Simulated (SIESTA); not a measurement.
## Short convergence ladders for ZnTe (R3m, 2 atoms in the cell)

```xyz
2
Lattice="0.0000 3.0408 3.0408 3.0408 0.0000 3.0408 3.0408 3.0408 0.0000" Properties=species:S:1:pos:R:3 pbc="T T T"
Zn     0.0289     0.0289     0.0289
Te     1.5204     1.5204     1.5204
```

Base method: GGA PBE, numerical atomic orbitals TZP, PseudoDojo PBE standard norm-conserving potentials (rewritten from UPF to PSML) run with SIESTA 5.4.2.

Base settings: XC.functional = GGA; XC.authors = PBE; potentials = PseudoDojo PBE standard; PAO.BasisSize = TZP; PAO.EnergyShift = 0.01 Ry; MeshCutoff = 350 Ry; kgrid.MonkhorstPack = 3 3 3; OccupationFunction = FD; ElectronicTemperature = 0.05 eV; MaxSCFIterations = 150.

Core times come from one kind of shared machine, to one figure; runs under 30 s give none.

**The cutoff of the real-space grid**

The second cell is the first with its lattice scaled by 0.98. The cutoff used is the first cell's. At the same MeshCutoff the compressed cell can get fewer grid points, which makes the energy difference jump, as at 210 Ry and, by far less, at 840 Ry.

The k-mesh stays at the base's, so the ladder's end is converged at best in this setting alone.

Only quantities that move along the ladder and can be compared are tabulated; the gap is left out on so coarse a mesh.

| MeshCutoff | free energy less the last step's (meV/atom) | energy of the compressed cell less the first (meV/atom) | pressure (GPa) | largest difference of a force vector from the last step's (eV/Å) |
|---|---|---|---|---|
| 193 Ry (202 Ry used) | -61.48 | 53.80 | 3.24 | 0.033 |
| 210 Ry (230 Ry used) | -42.15 | 34.46 | 3.07 | 0.020 |
| 280 Ry (291 Ry used) | -20.54 | 49.61 | 2.80 | 0.007 |
| 350 Ry (359 Ry used) | -10.87 | 48.87 | 2.75 | 0.012 |
| 473 Ry (516 Ry used) | -3.22 | 47.84 | 2.66 | 0.000 |
| 612 Ry (654 Ry used) | -1.24 | 47.72 | 2.65 | 0.002 |
| 840 Ry (918 Ry used) | 0.00 | 47.27 | 2.61 | 0.000 |

State of the pressure at the end of the ladder: still drifting one way, by 0.05 GPa over the last two steps, so the last step is no safe reference.

Coarsest MeshCutoff that holds the forces within 0.005 eV/Å of the last step, with all finer ones: 473 Ry (516 Ry used); the step before is off by 0.012 eV/Å.

State of the free energy at the end of the ladder: still drifting one way, by 3.2 meV/atom over the last two steps, so the last step is no safe reference.

**The cutoff of the real-space grid at other steps, with the same potential files**

The second cell is the first with its lattice scaled by 0.98. Here the energy difference jumps at 298 Ry, where the compressed cell gets fewer grid points than the first. The same happens at 525 Ry, with a much smaller shift.

The k-mesh stays at the base's, so the ladder's end is converged at best in this setting alone.

Only quantities that move along the ladder and can be compared are tabulated; the gap is left out on so coarse a mesh.

```csv
MeshCutoff,free energy less the last step's (meV/atom),energy of the compressed cell less the first (meV/atom),pressure (GPa),largest difference of a force vector from the last step's (eV/Å)
158 Ry (202 Ry used),-61.17,53.80,3.24,0.030
245 Ry (291 Ry used),-20.23,49.61,2.80,0.004
298 Ry (359 Ry used),-10.56,39.93,2.75,0.008
525 Ry (560 Ry used),-2.09,47.02,2.64,0.002
700 Ry (807 Ry used),0.00,47.58,2.62,0.000
```

Coarsest MeshCutoff that holds the energy of the compressed cell less the first within 1 meV/atom: not settled: the last two steps differ by 0.56 meV/atom, over half the tolerance, in good part because the compressed cell has fewer grid points than the first at 525 Ry, so the ladder does not show it.

Coarsest MeshCutoff that holds the free energy within 5 meV/atom of the last step, with all finer ones: 525 Ry (560 Ry used); the step before is off by 11 meV/atom.

Coarsest MeshCutoff that holds the forces within 0.02 eV/Å of the last step, with all finer ones: 245 Ry (291 Ry used); the step before is off by 0.030 eV/Å.

**The relaxed cell against the cutoff**

On ZnTe (F-43m, 2 atoms in the cell): atoms on their sites.

In this ladder: MD.TypeOfRun = Broyden; MD.Steps = 40; MD.MaxForceTol = 0.02 eV/Ang; MD.VariableCell = true; MD.MaxStressTol = 0.05 GPa. The cutoff used is that of the grid at the end of the run. The grid can change along with the cell: the 350 Ry run relaxed on the same grid as the 298 Ry run and gives the same volume, and went over to a finer grid only at the end, once the cell had grown.

The k-mesh stays at the base's, so the ladder's end is converged at best in this setting alone.

Only quantities that move along the ladder and can be compared are tabulated; the gap is left out on so coarse a mesh.

```csv
MeshCutoff,relaxed volume (Å³/atom),relaxation steps,core time / last (rough)
175 Ry (187 Ry used),29.769,23,1
210 Ry (216 Ry used),29.664,10,0.6
245 Ry (277 Ry used),29.566,13,1
298 Ry (347 Ry used),29.452,3,0.5
350 Ry (500 Ry used),29.452,3,0.5
420 Ry (501 Ry used),29.409,5,0.6
525 Ry (544 Ry used),29.413,5,1
700 Ry (784 Ry used),29.382,4,1
```

Coarsest MeshCutoff that holds the relaxed volume within 0.147 Å³/atom of the last step, with all finer ones: 298 Ry (347 Ry used); the step before is off by 0.18 Å³/atom.

At the lowest cutoff the cell relaxes to a volume 1.3 % larger than at the highest.

On the base run: the starting cell has typed, rounded lattice constants, without a prior relaxation at this level. Its lattice was rescaled by up to half a per cent. One atom was moved a little off its site on purpose. Values carry the incompleteness of an atom-centred basis.

Left out of this page: 1 run of the series unsound by tests on forces, stress, charge or solver warnings; 5 runs of the series outside the window shown, repeating another row's setting, or not comparable.
